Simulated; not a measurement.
Consider MgTe in the zinc blende structure (space group F-43m, No. 216).

```
CELL_PARAMETERS angstrom
      0.00000     3.25469     3.25469
      3.25469     0.00000     3.25469
      3.25469     3.25469     0.00000
ATOMIC_POSITIONS crystal
  Mg 0.00000 0.00000 0.00000
  Te 0.25000 0.25000 0.25000
```

Cartesian axes are those of the cell as printed.

Calculations: Kohn–Sham DFT with the PBE functional, run with PAW and 420 eV plane waves, no spin-orbit coupling.

For the base:

Valley order: Γ 2.33 eV; X along ⟨100⟩ 2.88 eV; L along ⟨111⟩ 3.17 eV
Pressure: -0.01 GPa

Now apply this change: compressive biaxial strain of 1.67 % in the plane normal to [111], as in epitaxy on a mismatched substrate; the out-of-plane cell vector and the atoms relax.

Problem. Predict the new ratio −ε⊥/ε∥.

Solution. The ratio −ε⊥/ε∥ amounts to 0.77.

Problem. What does the calculation give for the valley order after the change?

Solution. The valley order (the lowest conduction-band minima on the path, energy above the VBM, named in the base's zone) goes from Γ 2.33 eV; X along ⟨100⟩ 2.88 eV; L along ⟨111⟩ 3.17 eV to Γ 2.34 eV; X along [100] 2.78 eV; L along [1-11] 3.11 eV; L along [111] 3.31 eV.

Problem. What happens to the pressure?

Solution. The pressure (mean of the normal stresses, compression positive) increases by 0.73 GPa (-0.01 GPa → 0.72 GPa).

Spin-orbit coupling, missing from the scalar runs, can matter with Te. The levels and masses belong to the bands next to the band gap. Stability against distortions was not tested.
